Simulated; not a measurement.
(BeS)10/(BeSe)2 zinc blende (001) superlattice on BeSe, space group P-4m2.

```
CELL_PARAMETERS angstrom
      3.66152     0.00000     0.00000
      0.00000     3.66152     0.00000
      0.00000     0.00000    28.33477
ATOMIC_POSITIONS crystal
  Be 0.00000 0.00000 0.00035
  S  0.50000 0.00000 0.04118
  Be 0.50000 0.50000 0.08208
  S  0.00000 0.50000 0.12292
  Be 0.00000 0.00000 0.16377
  S  0.50000 0.00000 0.20463
  Be 0.50000 0.50000 0.24549
  S  0.00000 0.50000 0.28636
  Be 0.00000 0.00000 0.32722
  S  0.50000 0.00000 0.36808
  Be 0.50000 0.50000 0.40895
  S  0.00000 0.50000 0.44981
  Be 0.00000 0.00000 0.49068
  S  0.50000 0.00000 0.53154
  Be 0.50000 0.50000 0.57240
  S  0.00000 0.50000 0.61326
  Be 0.00000 0.00000 0.65412
  S  0.50000 0.00000 0.69497
  Be 0.50000 0.50000 0.73582
  S  0.00000 0.50000 0.77672
  Be 0.00000 0.00000 0.81754
  Se 0.50000 0.00000 0.86334
  Be 0.50000 0.50000 0.90895
  Se 0.00000 0.50000 0.95455
```

All values below come from PBE (plane waves to 420 eV, PAW). No spin–orbit coupling; PBE gaps are too small against experiment. Its k-point mesh 7×7×1, Fermi–Dirac width 0.01 eV.

Task: List the levels next to the gap at Γ of this cell's own (folded) zone, from the top of the valence band (the table ends after a fixed count of bands, which can cut a degenerate set).

Result: 
| band | E − E_v (eV) |
|---|---|
| v4 | -0.500 |
| v3 | -0.132 |
| v2 | -0.132 |
| v1 | 0.000 |
| c1 | 2.508 |
| c2 | 2.708 |
| c3 | 2.844 |
| c4 | 3.267 |
